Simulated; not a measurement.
```
CELL_PARAMETERS angstrom
     -5.74063     5.74034     5.74088
      5.74063    -5.74113     5.74167
      5.74033     5.74084    -5.74167
ATOMIC_POSITIONS crystal
  Ga 0.99990 0.25022 0.75000
  Ga 0.99984 0.49986 0.50000
  Ga 0.99973 0.74966 0.24991
  Al 0.24980 0.99988 0.74951
  Ga 0.00003 0.00010 0.99987
  Al 0.24989 0.24938 0.49958
  Al 0.25034 0.49982 0.25019
  Ga 0.50008 0.74983 0.75011
  Ga 0.25027 0.74992 0.99977
  Al 0.49972 0.99971 0.50005
  Ga 0.50000 0.24981 0.24976
  Ga 0.75014 0.50017 0.75040
  Ga 0.50014 0.50016 0.99987
  Ga 0.75004 0.75025 0.50036
  Ga 0.74979 0.00025 0.25001
  Ga 0.75015 0.25058 0.00031
  As 0.25014 0.50008 0.00077
  As 0.24992 0.75068 0.74991
  As 0.25059 0.00051 0.50055
  As 0.49919 0.24934 0.99918
  As 0.25003 0.25056 0.25065
  As 0.49924 0.49915 0.74912
  As 0.49933 0.74995 0.49938
  As 0.75005 0.00026 0.00008
  As 0.49991 0.99992 0.25076
  As 0.74928 0.24938 0.74937
  As 0.74998 0.50007 0.50019
  As 0.00025 0.75016 0.00008
  As 0.74990 0.75020 0.25010
  As 0.00073 0.00020 0.75004
  As 0.00069 0.24998 0.49993
  As 0.00092 0.49997 0.25018
```

The mixing enthalpy is taken against the end members in the zinc blende type, relaxed in the same cell and mesh.

Calculation: PBE (plane waves to 420 eV, PAW). No spin–orbit coupling; PBE gaps are too small against experiment. Its k-point mesh 3×3×3, Fermi–Dirac width 0.01 eV.

Task: Give the composition and order of this alloy cell, and its volume, bond lengths, mixing enthalpy and gap.

Result: A 32-atom cell of (Al,Ga)As started in the zinc blende structure, site fractions Al 0.250, Ga 0.750, short-range order -0.06 among the nearest mixed sites (0 is random, a negative value favours unlike neighbours), space group P1 at the end.
The volume per atom is 23.65 Å³ and the As–Ga bonds (within 1.22 times the sum of covalent radii) is 2.488 Å on average, from 2.485 to 2.493 (48). The Al–As bonds (within 1.22 times the sum of covalent radii) is 2.480 Å on average, from 2.479 to 2.481 (16) and the mixing enthalpy per site of the mixed sublattice is 5 meV. The departure of the mean lattice parameter from Vegard's line comes out as under 0.15 %, inside the noise of the relaxations and the PBE gap over the mesh and listed points off it is 0.55 eV.
